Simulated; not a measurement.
Start from Mg₂Sn (space group Fm-3m, No. 225; a = 6.747 Å; relaxed with 0.1 eV smearing). Axes: x, y, z lie along the cube axes.

Method: PBEsol (PAW; 420 eV plane waves; spin-orbit coupling left out), earlier PAW set.

Strains are applied to the cell and any free atomic positions relax; under biaxial strain the out-of-plane vector relaxes too.

One change was made to it. Results:

The energy increases by 95 meV/atom; the pressure goes from zero to 9.4 GPa; the band gap remains zero.

Task: What was done to the base?
(A) isotropic strain −5.07 %
(B) biaxial strain −4.93 %, plane normal [001], relaxed out of plane
(C) uniaxial strain ε_zz = −0.72 %

Result: A, isotropic strain −5.07 %. For comparison, the energy relative to the base in the other runs: biaxial strain −4.93 %, plane normal [001], relaxed out of plane gives +36 meV/atom; uniaxial strain ε_zz = −0.72 % gives +0.3 meV/atom.

No phonon test of stability was made.
